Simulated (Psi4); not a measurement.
Psi4 1.11, B3LYP/def2-svp: Ta(O)(NH2)(NMe2)2 (C[N](C)[Ta]([NH2])(=[O])[N](C)C), 23 atoms. The geometry is a generated start, not checked to be a minimum at this level.

- task: gradient
- method: b3lyp
- basis: def2-svp
- memory: 7 GB
- scf_type: df (default)
- guess: auto, which took SAD (default)
- diis_max_vecs: 10 (default)
- scf_initial_accelerator: adiis (default)
- e_convergence: 1e-08 (default)
- d_convergence: 1e-08 (default)
- effective core potentials: those of the basis set, past Kr
- basis functions (reference run): 214
- grid points (reference run): 4107179

```xyz
23

Ta     1.0463    -0.3142     0.2060
O      2.4723     0.2457    -0.5864
N      1.4991    -1.6246     1.6466
H      0.9110    -1.9173     2.4210
H      2.4213    -2.0016     1.8280
N     -0.2045    -1.0334    -1.1809
C     -1.2217    -2.0322    -0.9331
C     -0.0743    -0.7868    -2.6029
H     -2.1968    -1.7088    -1.3240
H     -0.9697    -2.9863    -1.4207
H     -1.3249    -2.2142     0.1387
H      0.1770    -1.7080    -3.1466
H     -1.0142    -0.3960    -3.0166
H      0.7160    -0.0534    -2.7626
N      0.1654     1.3245     0.9470
C     -1.2081     1.3866     1.3927
C      0.7674     2.6430     0.9624
H     -1.2773     1.7847     2.4150
H     -1.8072     2.0416     0.7415
H     -1.6576     0.3915     1.3822
H      0.2313     3.3274     0.2916
H      0.7487     3.0738     1.9719
H      1.8005     2.5581     0.6293
```

The reference run has dft_radial_points = 200, dft_spherical_points = 974, dft_pruning_scheme = none (default); it is not itself proven converged. Single runs; times are not shown.

Settings tried, all else as in the reference:
- dft_radial_points = 99, dft_spherical_points = 590
- dft_radial_points = 50, dft_spherical_points = 194
- dft_radial_points = 75 (default), dft_spherical_points = 434
- dft_radial_points = 75 (default), dft_spherical_points = 302 (default), dft_pruning_scheme = treutler
- dft_radial_points = 99, dft_spherical_points = 590, dft_pruning_scheme = treutler
- dft_radial_points = 75 (default), dft_spherical_points = 302 (default), dft_pruning_scheme = robust
- dft_radial_points = 35, dft_spherical_points = 110
- dft_radial_points = 75 (default), dft_spherical_points = 302 (default)
- dft_radial_points = 25, dft_spherical_points = 50
- dft_radial_points = 150, dft_spherical_points = 770

Q: Which settings reproduce the reference to 10 meV/atom in energy, 100 meV/Å in forces (largest component)?

A: Within it: dft_radial_points = 150, dft_spherical_points = 770; dft_radial_points = 99, dft_spherical_points = 590; dft_radial_points = 99, dft_spherical_points = 590, dft_pruning_scheme = treutler; dft_radial_points = 75 (default), dft_spherical_points = 434; dft_radial_points = 50, dft_spherical_points = 194; dft_radial_points = 75 (default), dft_spherical_points = 302 (default); dft_radial_points = 75 (default), dft_spherical_points = 302 (default), dft_pruning_scheme = treutler; dft_radial_points = 75 (default), dft_spherical_points = 302 (default), dft_pruning_scheme = robust. At the edge (between 0.75 and 1.33 times the tolerance): dft_radial_points = 35, dft_spherical_points = 110. Outside: dft_radial_points = 25, dft_spherical_points = 50.

| setting | grid points | energy against the reference | difference in forces (largest component) |
|---|---|---|---|
| the reference | 4107179 | — | — |
| dft_radial_points = 150, dft_spherical_points = 770 | 2453066 | under 0.001 meV/atom | 0.71 meV/Å |
| dft_radial_points = 99, dft_spherical_points = 590 | 1245143 | under 0.001 meV/atom | 2.8 meV/Å |
| dft_radial_points = 99, dft_spherical_points = 590, dft_pruning_scheme = treutler | 666315 | −0.017 meV/atom | 2.9 meV/Å |
| dft_radial_points = 75 (default), dft_spherical_points = 434 | 697828 | −0.0053 meV/atom | 4.7 meV/Å |
| dft_radial_points = 50, dft_spherical_points = 194 | 211480 | +0.16 meV/atom | 13 meV/Å |
| dft_radial_points = 75 (default), dft_spherical_points = 302 (default) | 485872 | −0.030 meV/atom | 13 meV/Å |
| dft_radial_points = 75 (default), dft_spherical_points = 302 (default), dft_pruning_scheme = treutler | 273824 | −0.045 meV/atom | 13 meV/Å |
| dft_radial_points = 75 (default), dft_spherical_points = 302 (default), dft_pruning_scheme = robust | 337712 | −0.030 meV/atom | 13 meV/Å |
| dft_radial_points = 35, dft_spherical_points = 110 | 84174 | +0.19 meV/atom | 88 meV/Å |
| dft_radial_points = 25, dft_spherical_points = 50 | 27466 | +2.3 meV/atom | 280 meV/Å |

Total energies are compared; such shifts often cancel in part in energy differences. The gradients leave out the derivatives of the grid weights. No test of the SCF solution's stability was run. Also tried and not ranked: dft_radial_points = 99, dft_spherical_points = 590, dft_pruning_scheme = robust (same energy as a listed run). The tolerance is a choice made for this comparison.
